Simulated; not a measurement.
The reference is SbP in the rock salt structure (space group Fm-3m, No. 225; a = 5.634 Å; a hypothetical phase, not in the database extracts checked).

(Cell as relaxed with PBE.)

Levels (PAW): PBE (420 eV, spin-orbit coupling left out); r2SCAN (500 eV, no spin-orbit coupling).

Each level relaxes its own structure.

| base | PBE | r2SCAN |
|---|---|---|
| volume per atom | 22.36 Å³ | 21.96 Å³ |
| lattice parameter a | 5.634 Å | 5.601 Å |
| band gap | zero | zero |

Perturbation: cell and atoms relaxed at a pressure of 0.7 GPa.

```json
[
 {"quantity": "shortest interatomic distance", "PBE": "2.808 Å", "r2SCAN": "?"},
 {"quantity": "band gap", "PBE": "zero", "r2SCAN": "?"}
]
```

Q: What does r2SCAN give?

A: 
- shortest interatomic distance, r2SCAN: 2.792 Å
- band gap, r2SCAN: zero

PBE's shortest interatomic distance lies 0.016 Å above r2SCAN's (0.6 %); the two agree on the band gap. Neither level is exact; r2SCAN is the comparison here, not a measurement.

Load acts through the strain it causes; cell and atoms are relaxed under it. No phonon test of stability was made. The final runs are not spin-polarised.
